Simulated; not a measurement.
## Energy of CdSe (space group No. 131) less that of wurtzite CdSe, by level of theory

The No. 131 phase is a hypothetical cell of CdSe in the PtS structure type, with Cd in square-planar coordination. No measured value is used here.

**Question.** Put these levels in order of the energy of CdSe (space group No. 131) less that of wurtzite CdSe that they give for CdSe, smallest first: PBE, PBE-D3(BJ), PBEsol.

**Answer.** PBE (308 meV/atom), PBE-D3(BJ) (319 meV/atom), PBEsol (326 meV/atom)

Each level is taken at its own relaxed cell. The program's density-functional and Hartree–Fock values are scalar-relativistic unless marked +SOC, with PAW data made under PBE.
